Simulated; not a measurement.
**H on the 1x1 (110) surface of bcc W, one in a 2x1 cell, started at the site 'bridge W-W (span 2.8 Å)'**

Computed with PBE (plane waves to 420 eV, PAW).

Slab: 9 atoms, 6.6 Å thick at the start under the adsorbate (thin: gaps and levels are the slab's own); k 6x12x1, smearing 0.1 eV, dipole-corrected; 4 atoms held, the rest relaxed; held to the start's symmetry, so lower structures may exist; no spin, no spin-orbit, no U, no dispersion correction. At the end it is bonded to 2 W. In PBE this state lies 0.04 eV over the lowest of the starts that converged ('hollow W-W-W').

```json
{
  "adsorption energy against ½ H2(g)": "-0.74 eV",
  "work_function_of_the_top_face": "4.76 eV",
  "change_of_the_work_function": "-0.056 eV",
  "change_of_the_step_from_the_bottom_to_the_top_vacuum_level_against_the_clean_slab": "-0.030 eV",
  "energy_released_by_relaxation": "0.099 eV",
  "height of the binding atom over the mean of the host atoms within 0.3 Å of the top one": "1.379 Å",
  "nearest_host_atoms_of_the_binding_atom": "W at 1.90 Å, W at 3.01 Å, W at 3.83 Å",
  "largest_move_of_a_host_atom": "0.09 Å",
  "cost": "about 6 core-minutes (a rough figure)"
}
```

A negative adsorption energy means that the adsorbate is more stable on the surface than in its reference.
